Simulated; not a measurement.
Most stable of the computed structures of the (100) surface of alpha tin (Sn plane on top) against the chemical potentials. Δμ(H) counts from half an H2 molecule at 0 K. Candidates: p(2x2) alternately buckled dimers; 3x1 monohydride and dihydride rows; p(2x1) buckled dimers; 1x1 canted dihydride; p(2x1) symmetric dimers; 1x1 symmetric dihydride; 2x1 dimers with one H each; ideal bulk-terminated 1x1. Reservoirs: Sn: beta tin. These are constructed structures in small cells; real faces may alloy, dewet or reconstruct in larger ones, and not all known structures of the face are among them: the 2x1 monohydride (dimers with two H each), a natural rival of the 3x1 rows, wasn't computed. Slabs of about 12 Å, Fermi-Dirac smearing of 0.025 eV. Bottom of the slabs: dihydride, held. Relaxed from the named starts with such symmetry as they have, on meshes of like density; energies extrapolated to zero smearing; spin-polarised starts for the symmetric dimers, the dimers with one H each and the ideal surface, the others without spin; no spin-orbit coupling, no U.

Computed with PBE (plane waves to 420 eV, PAW).

```json
[
 {"Δμ(H) (eV)": "-2.0", "lowest structure": "…"},
 {"Δμ(H) (eV)": "-1.5", "lowest structure": "p(2x2) alternately buckled dimers"},
 {"Δμ(H) (eV)": "-1.0", "lowest structure": "…"},
 {"Δμ(H) (eV)": "-0.5", "lowest structure": "…"},
 {"Δμ(H) (eV)": "0.0", "lowest structure": "3x1 monohydride and dihydride rows"}
]
```

### Question
Some entries are withheld; supply them.

### Answer

- -2.0, lowest structure: p(2x2) alternately buckled dimers
- -1.0, lowest structure: p(2x2) alternately buckled dimers
- -0.5, lowest structure: p(2x2) alternately buckled dimers
